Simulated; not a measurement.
**Zn(S,Se): Zn₄S₃Se**

A 64-atom cell of Zn(S,Se) started in the zinc blende structure, site fractions S 0.750, Se 0.250, short-range order 0.00 among the nearest mixed sites of the first mixed sublattice (0 is random, a negative value favours unlike neighbours), space group P1 at the end.

The mixing enthalpy is taken against the end members in the zinc blende type, relaxed in the same cell and mesh.

These are PBE (plane waves to 420 eV, PAW) values and carry that method's errors. Scalar-relativistic, without spin–orbit coupling; PBE gaps are too small against experiment. Its k-point mesh 2×2×2 shifted by 0.5, 0.5, 0.5, Fermi–Dirac width 0.01 eV.

volume per atom: 20.97 Å³
S–Zn bonds (within 1.22 times the sum of covalent radii): 2.366 Å on average, from 2.345 to 2.384 (96)
Se–Zn bonds (within 1.22 times the sum of covalent radii): 2.457 Å on average, from 2.442 to 2.474 (32)
mixing enthalpy per site of the mixed sublattice: 13 meV
departure of the mean lattice parameter from Vegard's line: under 0.15 %, inside the noise of the relaxations
PBE gap over the mesh and listed points off it: 1.72 eV
gap bowing from this cell (PBE): 0.4 eV

```xyz
64
Lattice="11.0306 0.0003 0.0001 0.0003 11.0305 -0.0003 0.0001 -0.0003 11.0307" Properties=species:S:1:pos:R:3 pbc="T T T"
Zn     5.4367     0.0589    -0.0490
Zn     8.2713     2.7766    -0.1084
Zn     8.2649    -0.0045     2.8710
Zn     0.0537     0.0444    -0.0577
Zn     2.7650     2.7696    -0.0012
Zn     5.5066     5.5053    -0.0096
Zn     8.2198     8.2174     0.0586
Zn     2.7192     0.0457     2.8120
Zn     5.4558     2.8216     2.8164
Zn     8.2266     5.5399     2.8180
Zn     5.5093    -0.0041     5.5294
Zn     8.2672     2.7690     5.5135
Zn     8.2777     0.1033     8.2518
Zn     0.1172     5.4979     0.0019
Zn     2.7245     8.2275    -0.0568
Zn    -0.0006     2.6629     2.7594
Zn     2.8186     5.5602     2.7204
Zn     5.5463     8.2337     2.8146
Zn     0.0645     0.0490     5.4796
Zn     2.8122     2.7234     5.5832
Zn     5.4897     5.4990     5.5205
Zn     8.2206     8.2239     5.4917
Zn     2.7680     0.0012     8.2572
Zn     5.5010     2.7647     8.2597
Zn     8.2144     5.4634     8.2112
Zn     0.0621     8.2184     2.8176
Zn    -0.0462     5.5545     5.5726
Zn     2.7677     8.2727     5.5111
Zn     0.0191     2.7770     8.2522
Zn     2.7662     5.4956     8.2576
Zn     5.4502     8.2141     8.2060
Zn     0.1015     8.2834     8.2625
Se     6.8806     1.4105     1.3962
Se     9.6523     4.1397     1.3824
S      9.6520     1.3835     4.1746
S      1.4016     1.3809     1.3634
S      4.1350     4.1484     1.3654
S      6.8560     6.8561     1.4115
Se     9.6839     9.6549     1.4058
S      4.1374     1.3814     4.1697
S      6.8737     4.1471     4.1707
S      9.6408     6.8903     4.1565
S      6.8725     1.4114     6.8753
S      9.6402     4.1224     6.8907
S      9.6870     1.4121     9.6171
S      1.4143     6.8940     1.3827
Se     4.1095     9.6361     1.3967
Se     1.3961     4.1385     4.1538
S      4.1455     6.8902     4.1577
S      6.8719     9.6380     4.1748
S      1.3977     1.3836     6.9075
S      4.1468     4.1375     6.9056
S      6.8584     6.8621     6.8667
Se     9.6651     9.6625     6.8666
S      4.1017     1.4160     9.6131
S      6.8573     4.1393     9.6178
Se     9.6654     6.8630     9.6319
S      1.3997     9.6499     4.1555
S      1.4141     6.8877     6.8889
S      4.1208     9.6521     6.8775
S      1.4146     4.1203     9.6284
S      4.1232     6.8608     9.6321
Se     6.8655     9.6493     9.6160
S      1.4163     9.6687     9.6336
```
